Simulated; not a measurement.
Defect: interstitial Na in alpha quartz, charge state +1. Level of theory: PBE, PAW (plane waves to 420 eV).

243-site cell at the relaxed PBE lattice, the Γ point alone, smearing 0.01 eV, spin-restricted, no finite-size correction. No zero-point or tunnelling terms. The charge state is imposed; whether it is stable for some Fermi level was not computed. Sites that were not tried may lie lower.

Barriers: single points on a 2×2×2 k-point mesh shifted by half a step along c at the bands' geometries.

The step: a concerted move, in which Na travels most; the atom moves 1.85 Å along (0.05, 0.03, -0.33) of the unit cell; the moving atom starts with neighbours 2 O at 2.19, O at 2.43, O at 2.44, O at 2.46, O at 2.48 Å and ends with 2 O at 2.19, O at 2.43, O at 2.44, O at 2.46, O at 2.48 Å.

Problem. Estimate the migration barrier of this step that PBE, PAW returns for this input.

Solution. 0.11 eV, the same both ways. At the saddle the moving atom has neighbours 2 O at 2.20, 2 O at 2.22; Si at 2.79, Si at 2.83 Å. The saddle point's order was not checked, and it lies on a symmetry element of the cell, where a band can be held.
